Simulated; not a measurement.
Consider the following.

```yaml
crystal:
  lattice:
    - [3.23773, 0.00000, 0.00000]
    - [-1.61887, 2.80396, 0.00000]
    - [0.00000, 0.00000, 12.37009]
  atoms:
    - { symbol: Se, position: [0.66667, 0.33333, 0.36451] }
    - { symbol: W, position: [0.33333, 0.66667, 0.50000] }
    - { symbol: Se, position: [0.66667, 0.33333, 0.63549] }
    - { symbol: Se, position: [0.00000, 0.00000, 0.86440] }
    - { symbol: W, position: [0.66667, 0.33333, 0.00000] }
    - { symbol: Se, position: [0.00000, 0.00000, 0.13560] }
```

No spin polarisation.

Method: PBEsol-D3(BJ) (PAW, no SOC). Γ-centred 12×12×3 mesh, Fermi–Dirac width 0.05 eV.

**Question.** Predict the band gap and gap character.

**Answer.** The band gap is 0.71 eV and the gap character (in this cell's own zone, which can be folded) is indirect, Γ → K–Γ (41 % along).

Spin-orbit coupling is missing from the scalar runs, and it is large for W. Semilocal Kohn–Sham gaps tend to fall short of experiment. No symmetry-breaking start was tried, so stability is untested.
